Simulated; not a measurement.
K3P: pressure series

Base system: K₃P (space group P6_3/mmc, No. 194; a = 5.6746 Å, c = 10.0338 Å).

Cell and atoms are relaxed at each pressure.

Levels (PAW): r2SCAN (500 eV, without spin-orbit coupling); HSE06 (420 eV, no spin-orbit coupling).

Band gaps by level, all at the geometries relaxed with r2SCAN:

| case | r2SCAN | HSE06 |
|---|---|---|
| base | 0.61 eV | 0.84 eV |
| pressure −2 GPa | 0.33 eV | 0.46 eV |
| pressure −1 GPa | 0.50 eV | 0.69 eV |
| pressure 2.1 GPa | 0.77 eV | (withheld) |
| pressure 4.5 GPa | 0.88 eV | 1.22 eV |
| pressure 9 GPa | 1.01 eV | 1.41 eV |
| pressure 22.5 GPa | 1.13 eV | 1.64 eV |
| pressure 30 GPa | 1.13 eV | (withheld) |

Task: What belongs in the blanks?

Result: 
- pressure 2.1 GPa, HSE06: 1.05 eV
- pressure 30 GPa, HSE06: 1.67 eV

Single points use the geometry relaxed with r2SCAN. The hybrid gap comes from the SCF mesh plus the semilocal run's edge points and a few special points and is an upper bound. Load acts through the strain it causes; cell and atoms are relaxed under it. Stability against distortions was not tested. Competing high-pressure phases were not computed.
